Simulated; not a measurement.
Gap of rock salt GaN, (110) cell, strained to VN (GaN held in this type, which need not be the stable form; held in plane at the lattice of VN) (the substrate's cell is 0.1 % off cubic on its mesh, so the two in-plane strains differ), on one geometry relaxed at PBE.

Values marked by level come from PBE (plane waves to 420 eV, PAW); r2SCAN (plane waves to 500 eV, PAW); HSE06 (plane waves to 420 eV, PAW). Geometries and values that name no level are of the first. Spin–orbit coupling is left out; PBE gaps are too small against experiment. Its k-point mesh 11×8×10, Fermi–Dirac width 0.01 eV. HSE06 ran on meshes of its own (7×5×7); its edges and gaps are taken over the mesh and over extra points off it, mostly where PBE has its edges.

```csv
level,gap (eV)
PBE,0.25
r2SCAN,?
HSE06,1.52
```

What belongs in the gaps?


- r2SCAN, gap (eV): 0.77
